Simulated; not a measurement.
## (GaP)6/(AlAs)6 wurtzite (0001) superlattice on AlAs (GaP and AlAs held in this type, which need not be the stable form)

A (0001) superlattice of 6 layers of GaP and 6 of AlAs (both in the wurtzite type), in-plane lattice that of AlAs; the cell holds Ga6P6Al6As6 (GaP and AlAs held in this type, which need not be the stable form). Offsets are the edge of AlAs less that of GaP.

Values marked by level come from PBE (plane waves to 420 eV, PAW); HSE06 (plane waves to 420 eV, PAW). Geometries and values that name no level are of the first. No spin–orbit coupling; PBE gaps are too small against experiment. Its k-point mesh 9×9×1, Fermi–Dirac width 0.01 eV. HSE06 ran on meshes of its own (6×6×3); its edges and gaps are taken over the mesh and over extra points off it, mostly where PBE has its edges.

```
Property                                                                                Value
----------------------------------------------------------------------  ---------------------
period                                                                                38.87 Å
in-plane lattice vector                                                               4.042 Å
strain of bulk GaP held on this lattice, in plane and along the normal  +4.13 %, then -1.27 %
PBE gap of the superlattice over the mesh and listed points off it                    0.44 eV
slope of the mean potential energy in GaP                                      -0.9 MV/cm × e
slope of the mean potential energy in AlAs                                     +0.7 MV/cm × e
valence offset, AlAs less GaP (PBE)                                                   0.00 eV
valence offset, AlAs less GaP (HSE06 edges on the PBE line-up)                        0.00 eV
conduction offset, AlAs less GaP (HSE06 edges on the PBE line-up)                    +1.12 eV
```

```
CELL_PARAMETERS angstrom
      4.04209     0.00000     0.00000
     -2.02105     3.50055     0.00000
      0.00000     0.00000    38.86736
ATOMIC_POSITIONS crystal
  Ga 0.33333 0.66667 0.99834
  P  0.33333 0.66667 0.06006
  Ga 0.66667 0.33333 0.07946
  P  0.66667 0.33333 0.14133
  Ga 0.33333 0.66667 0.16069
  P  0.33333 0.66667 0.22255
  Ga 0.66667 0.33333 0.24193
  P  0.66667 0.33333 0.30380
  Ga 0.33333 0.66667 0.32321
  P  0.33333 0.66667 0.38510
  Ga 0.66667 0.33333 0.40457
  P  0.66667 0.33333 0.46650
  Al 0.33333 0.66667 0.48521
  As 0.33333 0.66667 0.54922
  Al 0.66667 0.33333 0.57072
  As 0.66667 0.33333 0.63466
  Al 0.33333 0.66667 0.65616
  As 0.33333 0.66667 0.72010
  Al 0.66667 0.33333 0.74160
  As 0.66667 0.33333 0.80554
  Al 0.33333 0.66667 0.82702
  As 0.33333 0.66667 0.89096
  Al 0.66667 0.33333 0.91238
  As 0.66667 0.33333 0.97635
```
